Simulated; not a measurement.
**Ag: response to strain**

The reference is Ag in the fcc (Cu type) structure (space group Fm-3m, No. 225; a = 4.148 Å; relaxed with 0.1 eV smearing). Axes: x, y, z lie along the cube axes.

Strains are applied to the cell and any free atomic positions relax.

The values are results of Kohn–Sham DFT with the PBE functional, run with PAW and 420 eV plane waves, spin-orbit coupling left out, not measurements.

Notes on the quantities. energy relative to the base: free energy F; pressure: mean of the normal stresses, compression positive.

| variant | energy relative to the base | shortest interatomic distance | pressure |
|---|---|---|---|
| base | 0 meV/atom | 293.3 pm | 0.0 GPa |
| tensor shear ε_xy = +0.29 % | +0.1 meV/atom | 292.5 pm | 0.0 GPa |
| tensor shear ε_xy = +1.43 % | +1.8 meV/atom | 289.1 pm | 0.1 GPa |
| tensor shear ε_xy = +0.57 % | +0.3 meV/atom | 291.7 pm | 0.0 GPa |
| tensor shear ε_xy = +2.00 % | +3.5 meV/atom | 287.5 pm | 0.2 GPa |
| tensor shear ε_xy = +0.86 % | +0.6 meV/atom | 290.8 pm | 0.0 GPa |
| tensor shear ε_xy = +1.14 % | +1.1 meV/atom | 290.0 pm | 0.1 GPa |
| tensor shear ε_xy = +1.71 % | +2.6 meV/atom | 288.3 pm | 0.1 GPa |

No phonon test of stability was made.
